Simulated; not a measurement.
A periodic model of liquid or glassy (it is in mid-quench) Sn₅₄Se₁₀₈: The frame is taken from the quench, at a set temperature of 540 K (mean kinetic temperature of the ramp that ends there 565 K), run with the CHGNet potential and a short-range wall. The volume is set by the preparation, not predicted. It is a model cell: composition and starting density were chosen by hand, and all elements were melted together. Levels lie close to the Fermi energy in this frame, and no moments were tried. The stretch lasted under a few ps.

```xyz
162
Lattice="16.7014 0.0000 0.0000 0.0000 16.7014 0.0000 0.0000 0.0000 16.7014" Properties=species:S:1:pos:R:3 pbc="T T T"
Sn     3.2200     2.5305     4.5858
Sn    13.2493     5.2827    13.2541
Sn     3.5212     0.4688    16.2647
Sn     9.1827     7.8255     4.8378
Sn    15.8975    12.1723    10.4707
Sn    11.2082    13.4025     8.2301
Sn     3.0763     6.4953     2.2041
Sn     2.5692    14.0046     4.0920
Sn     2.2104     5.9304    13.0495
Sn    12.7889     5.7705     5.7848
Sn     0.4671    11.8956     1.6369
Sn    15.3747     3.5482     9.3839
Sn     3.2815    13.4115    13.4831
Sn    10.9236    16.1482     0.2975
Sn    16.1035     1.2209     6.8599
Sn    13.5728    14.4536     3.0067
Sn     1.5033     6.4184     9.5480
Sn     0.8610     0.3817    13.5716
Sn     4.7194     3.9813    14.7025
Sn     0.0827     5.2130     4.6101
Sn     6.9616    14.2517    16.3049
Sn     9.2923     6.8544     9.8286
Sn     7.2152    11.3716    13.3050
Sn    13.0993    16.2058     6.9003
Sn     2.1490    10.2315    13.9521
Sn     8.4295    15.1160     9.1064
Sn     7.4507     2.1267    10.7203
Sn     6.1114    16.1013     2.9586
Sn     5.9996     8.7688     9.8133
Sn     9.3164     1.2130     3.6588
Sn     9.1352    13.8962     4.2568
Sn    14.8325    12.7910    14.3984
Sn    12.0444     4.5159     0.5289
Sn     6.1255     9.6650     1.1072
Sn    12.9366     9.6204     9.7134
Sn     6.9263     4.8412     8.1524
Sn    15.8830     3.5435    14.0868
Sn     4.7453     0.6521     7.6166
Sn     9.2936     4.9318    13.1921
Sn    12.9916     0.8824    15.6110
Sn     4.5330     1.2237    11.8126
Sn     8.8284     7.2336     1.3611
Sn     4.9062     8.5813     4.8382
Sn    14.7986     8.4678    14.3027
Sn    14.2618     8.9673     2.9242
Sn     0.2254     1.3094     2.8489
Sn    10.3237    12.4969    12.5708
Sn    13.0987    15.7875    11.5456
Sn     2.8838    10.2119     9.7919
Sn    11.3485     1.8751     9.8257
Sn    11.9836    10.6167     5.7246
Sn     1.4810     9.1459     6.2153
Sn    15.9394    13.0601     5.7833
Sn    10.8955    12.0505     0.5569
Se    12.4322    10.4867    13.9452
Se     8.7796    14.2758     1.3221
Se     2.4382     2.6723    13.4139
Se     4.7192    13.3774     0.6900
Se    14.6885    10.8066     5.2960
Se    16.1586    10.8481    13.1166
Se     4.6934     6.5337    13.5303
Se     2.9537     0.5674     2.6449
Se    14.1887     3.9841     4.0186
Se     2.5406    12.9672    10.7145
Se    16.6353     5.3026     1.6948
Se    13.4425    12.3623     9.0803
Se    10.7512    14.7481    10.7233
Se    15.0786     1.0460    10.7457
Se     6.5625     7.3418     6.7153
Se    11.0269     6.5246    11.9744
Se    15.1830     8.2913     8.1962
Se    12.6598     7.1967     1.0927
Se     5.9460     8.0004    15.5543
Se     6.0836    13.7001    12.2257
Se    11.1414    15.7548    14.5419
Se    16.5192     9.7953    16.6250
Se     7.7913    16.2937     4.9938
Se     8.2673    16.1900    15.0587
Se     6.9254    10.2704     4.5633
Se     5.0609    13.4284     3.1929
Se    14.0935    11.3822     1.9866
Se    12.5302     9.5301    16.0491
Se    15.9577    16.4473     0.7211
Se     4.9724    10.8379    11.1850
Se     8.6136     9.9522     1.6489
Se     6.0442     2.3353     3.2513
Se     8.6698     4.9999     3.6285
Se     2.4947    16.4301    11.2621
Se     6.2687     6.9509     2.0006
Se    10.1820     5.6876     7.4552
Se     0.5403     1.3982    16.3240
Se     0.6941     8.7215    10.8051
Se     1.6780     3.8636     2.0092
Se     2.4861     7.6119    15.4971
Se     0.5775    14.1278    13.4730
Se     6.4714     6.3542    10.6203
Se    14.6808    16.1424    14.1004
Se    16.0454    14.7625     3.4990
Se     9.1689     5.1281    16.2387
Se     2.8232     2.3275     9.3622
Se    13.2310    12.7822    12.3716
Se     8.6474    10.3439     6.1342
Se     7.6738    13.0367    10.7521
Se    10.5674    16.1828     8.0602
Se    14.4244     3.2339    16.6007
Se    14.6012     7.6640    11.7497
Se    12.1028     8.0418     4.5511
Se     8.2588     8.7970    14.9456
Se     4.8102    15.4953     5.1741
Se     0.7097     3.4803     7.2397
Se    11.0305     7.3001    15.9628
Se     3.4591    14.2422     8.8446
Se     1.5775    11.3601     4.3205
Se     0.1559     4.5986    11.1982
Se    12.4103     1.3619     1.5589
Se    10.8986    15.9800     4.5421
Se     2.3632     6.8676     5.4350
Se     4.4778    16.1597    14.1380
Se    10.7481    11.8455     3.4782
Se     7.1363     0.5548     0.0400
Se    13.8034     2.5793     7.7239
Se     2.7890     5.4365    16.5071
Se     9.0641     3.3535     5.3857
Se     7.7199     0.8318     8.1052
Se     3.2716     4.4180    10.5729
Se     1.9103    10.8601    16.2853
Se    11.2064     3.2122    14.7240
Se     4.7233    11.0641    14.2734
Se    11.1393     0.9392    12.1123
Se    10.8998     9.6926     7.8972
Se     1.6939    14.3206     1.7062
Se    12.5544    13.4288     5.9896
Se     4.2770     4.5810     7.5558
Se     0.0619    11.6418     7.7989
Se     2.0192    14.7773    15.6252
Se     9.2507     3.8119    10.0626
Se    16.3612     8.0482     4.1538
Se     3.8313    10.5004     6.4560
Se     5.0549     2.7982     0.8262
Se    14.7454     1.1866     4.6228
Se     5.2648     6.0270     4.0503
Se     1.8997     0.4754     6.2636
Se     1.7824    14.0076     7.1503
Se     6.4294    16.2227    11.0597
Se     9.0500    12.5358    15.0062
Se    15.3445     6.1561     7.2838
Se    15.8267    15.1094     7.3037
Se     3.5631     9.2796     2.7878
Se     8.1499     9.0874    12.5941
Se     8.7793    12.9167     7.3330
Se     5.3473     2.9871     6.0214
Se    11.9110     4.1742     3.9966
Se    15.4323    15.2551    10.1198
Se     6.4978     2.6997    13.1673
Se     3.4430     8.1616     8.4130
Se     6.2718     4.7592     0.0182
Se    13.1656     3.4453    11.2293
Se    13.2938    14.5136     0.1431
Se     9.3712     1.7874     1.1563
Se    12.0607     6.6347     8.5651
Se    16.2135     6.2444    14.7809
Se     8.2590     9.7777     9.6567
```

These are PBE-D3(BJ), scalar-relativistic without spin-orbit coupling, PAW (unnamed code default set, large-core Se) (plane waves to 420 eV) values and carry that method's errors. Sampling: the zone centre alone; Fermi-Dirac width 0.05 eV; no spin polarisation. One k-point is coarse where levels lie close to the Fermi energy, as here: forces can move by some tenths of an eV/Å on a denser mesh.

### Question
What static pressure (without the ions' kinetic part) does the frame have on this sampling and cutoff?

### Answer
0.43 GPa

### Question
Which atoms bear the largest forces, and how large is the r.m.s. force component?

### Answer
Sn14 (2.99 eV/Å along [-0.38, -0.42, 0.82]), Sn25 (2.82 eV/Å along [-0.08, -0.39, -0.92]), Sn40 (2.30 eV/Å along [0.62, 0.69, -0.37]), Se152 (2.16 eV/Å along [-0.80, -0.35, -0.48]), Se121 (2.05 eV/Å along [-0.65, -0.42, -0.64]), Se56 (2.01 eV/Å along [0.66, 0.02, 0.75]), Se126 (1.97 eV/Å along [0.42, 0.29, 0.86]), Se104 (1.95 eV/Å along [0.69, 0.56, -0.45]). The r.m.s. component is 0.61 eV/Å.
